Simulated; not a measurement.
Input:

```
InP
1.0
    0.00000     2.98933     2.98933
    2.95263     0.00000     2.98933
    2.95263     2.98933     0.00000
P In
1 1
Direct
  0.75000   0.75000   0.75000
  0.00000   0.00000   0.00000
```

No spin polarisation.

Level of theory: DFT with PBE, PAW potentials and a 420 eV plane-wave cutoff, no spin-orbit coupling, earlier PAW set. Settings: 10×10×10 k-points, 0.05 eV Fermi–Dirac smearing.

Predict the valence-band top at Γ, band gap and gap character.

The valence-band top at Γ (three highest levels, from the VBM) comes out as 0.00, -0.06, -0.06 eV, the band gap is 0.42 eV and the gap character comes out as direct at Γ.

Load acts through the strain it causes; cell and atoms are relaxed under it. Beyond what the load breaks, stability against distortions was not tested. The cell was made from InP in the zinc blende structure (space group F-43m, No. 216) by this change: uniaxial stress, 0.5 GPa compression along x.
